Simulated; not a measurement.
**A thin layer of composition Al (2 atoms a cell, 2.4 Å from the lowest to the highest atom), a constructed model, named by its composition alone, at the in-plane lattice given**

These are PBE with D3(BJ) dispersion (plane waves to 420 eV, PAW) values and carry that method's errors.

Slab: 2 atoms; k 12x12x1, smearing 0.1 eV, dipole-corrected; all atoms relaxed from a start 2.3 Å thick, in a fixed cell; start symmetry kept, larger cells not searched; no spin, no spin-orbit, no U.

End structure:

```
CELL_PARAMETERS angstrom
      2.85671     0.00000     0.00000
      1.42836     2.47398     0.00000
      0.00000     0.00000    38.00000
ATOMIC_POSITIONS crystal
  Al 0.66667 0.66667 0.20935
  Al 0.00000 0.00000 0.27309
```

```
Item                                                           Result
-----------------------------  --------------------------------------
work function of the top face                                 4.12 eV
energy released by relaxation                                0.011 eV
cost                           about 30 core-seconds (a rough figure)
```
